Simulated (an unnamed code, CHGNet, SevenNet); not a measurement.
## 1T (CdI2-type) MgCl2: properties by level of theory

```csv
level (code),lattice constant a (Å),lattice parameter c (Å)
CHGNet 0.3.0,3.711,6.112
CHGNet-r²SCAN,3.643,5.978
SevenNet-l3i5,3.680,6.695
PBEsol (unnamed code),3.620,6.354
PBE-D3(BJ) (unnamed code),3.623,5.860
```

Caveats: PBEsol has no dispersion term, which matters for the spacing of the layers and so for c. CHGNet 0.3.0 and SevenNet-l3i5 were trained on PBE and PBE+U data, which lack one too; SevenNet-l3i5 keeps the same layered structure, with the layers further apart. The unnamed code's density-functional and Hartree–Fock values are scalar-relativistic unless marked +SOC, with PAW data made under PBE.

The computed numbers hold no vibrational or temperature effects.

The unnamed code is a first-principles code.
